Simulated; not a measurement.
(AlAs)1/(GaP)5 zinc blende (111) superlattice on GaAs, space group P3m1.

```yaml
crystal:
  lattice:
    - [4.06308, 0.00000, 0.00000]
    - [-2.03154, 3.51873, 0.00000]
    - [0.00000, 0.00000, 18.93660]
  atoms:
    - { symbol: Al, position: [0.00000, 0.00000, 0.99827] }
    - { symbol: As, position: [0.00000, 0.00000, 0.12906] }
    - { symbol: Ga, position: [0.33333, 0.66667, 0.17328] }
    - { symbol: P, position: [0.33333, 0.66667, 0.29920] }
    - { symbol: Ga, position: [0.66667, 0.33333, 0.33832] }
    - { symbol: P, position: [0.66667, 0.33333, 0.46454] }
    - { symbol: Ga, position: [0.00000, 0.00000, 0.50344] }
    - { symbol: P, position: [0.00000, 0.00000, 0.62962] }
    - { symbol: Ga, position: [0.33333, 0.66667, 0.66858] }
    - { symbol: P, position: [0.33333, 0.66667, 0.79474] }
    - { symbol: Ga, position: [0.66667, 0.33333, 0.83378] }
    - { symbol: P, position: [0.66667, 0.33333, 0.96043] }
```

Method: PBE (plane waves to 420 eV, PAW). No spin–orbit coupling; PBE gaps are too small against experiment. Its k-point mesh 9×9×2, Fermi–Dirac width 0.01 eV.

Q: List the levels next to the gap at Γ of this cell's own (folded) zone, from the top of the valence band (the table ends after a fixed count of bands, which can cut a degenerate set).

A: 
```
band  E − E_v (eV)
----  ------------
v4          -0.473
v3          -0.099
v2          -0.099
v1           0.000
c1           0.729
c2           0.839
c3           1.016
c4           1.230
```
